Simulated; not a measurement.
Surface: rutile SnO2(110), 1x3 cell, 3 trilayers, lowest trilayer fixed; cell 6.8 x 9.7 Å; about 9 Å thick over the host's atoms, 18 atoms held. Calculation: PBE-D3(BJ) (plane waves to 420 eV, PAW). Sampling: 2x2x1 k points. The slab states were run without spin polarisation. No spin-orbit coupling. Slab thickness, cell and mesh are as stated and are not converged limits. All energies are electronic energies at 0 K, without vibrations. Each state was relaxed from one prepared geometry.

One Si2Cl6 a cell is brought to rutile SnO2(110). Relaxed result near the molecule:

```csv
atom,x (Å),y (Å),z (Å)
Sn(19),3.380,3.230,9.076
O(36),6.806,6.462,10.431
Sn(37),3.368,6.462,9.072
Si(b0),3.841,4.825,13.019
Si(b1),3.187,4.686,15.267
Cl(b2),1.284,3.976,15.470
Cl(b3),4.487,3.415,16.208
Cl(b4),3.327,6.561,16.075
Cl(b5),2.893,6.425,12.111
Cl(b6),3.216,3.090,12.064
Cl(b7),5.839,5.040,12.951
```

Task: What is the adsorption energy against the free Si2Cl6 and the slab before, and how much of it is dispersion?

Result: -0.91 eV (negative: bound); the D3 term gives -0.83 eV of it. Its closest contacts to the rest of the cell: Cl(b6)...Sn(19) 3.00 Å, Cl(b7)...O(36) 3.05 Å, Cl(b5)...Sn(37) 3.08 Å.
